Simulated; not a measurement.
**CdO under a change: 6 layers**

Start from CdO in the rock salt structure (space group Fm-3m, No. 225; a = 4.706 Å). Axes: x, y, z lie along the cube axes.

The change: a free-standing slab of 6 layers (12 atoms, 2 a layer) is cut normal to the z axis, with 15 Å of vacuum and the in-plane cell held at bulk.

Method: r2SCAN (plane waves to 500 eV, PAW, no spin-orbit coupling). k-mesh 10×10×1 (Γ-centred); smearing 0.05 eV (Fermi–Dirac), for the changed cell.

The layer's space group (with vacuum) comes out as P4/nmm (No. 129) and the shortest interatomic distance drops by 0.015 Å, from 2.353 Å to 2.338 Å. The band gap rises by 0.14 eV, from 0.10 eV to 0.24 eV (uncertain: the Fermi level lies in a band; the base alone) and the excess energy per area of both faces (slab less bulk energy over the cell's area: twice a surface energy) comes out as 1.5 J/m² (uncertain by up to 0.2 J/m²). The thickness between the outermost nuclei comes out as 11.77 Å and the change of the spacing d12 from its bulk value of 2.353 Å comes out as -0.3 %. The change of the spacing d23 from its bulk value of 2.353 Å is 0.0 %.

Final structure:

```xyz
12
Lattice="3.3276 0.0000 0.0000 0.0000 3.3276 0.0000 0.0000 0.0000 26.7649" Properties=species:S:1:pos:R:3 pbc="T T T"
O      0.8319    -0.8319     7.4990
Cd     2.4957     0.8319     7.5169
O      2.4957    -2.4957     9.8552
Cd     4.1595    -0.8319     9.8512
O      4.1595    -4.1595    12.2051
Cd     5.8233    -2.4957    12.2065
O      5.8233    -5.8233    14.5599
Cd     7.4872    -4.1595    14.5585
O      7.4872    -7.4872    16.9097
Cd     9.1510    -5.8233    16.9137
O      9.1510    -9.1510    19.2659
Cd    10.8148    -7.4872    19.2481
```

Cost of the whole job for the changed cell (relaxation, final SCF and bands): roughly 3 core-minutes.

The excess energy carries the mismatch between the slab's and the bulk's meshes. Stability against distortions was not tested. The zero or small gap of CdO can change with the level of theory.

The program is a first-principles code.
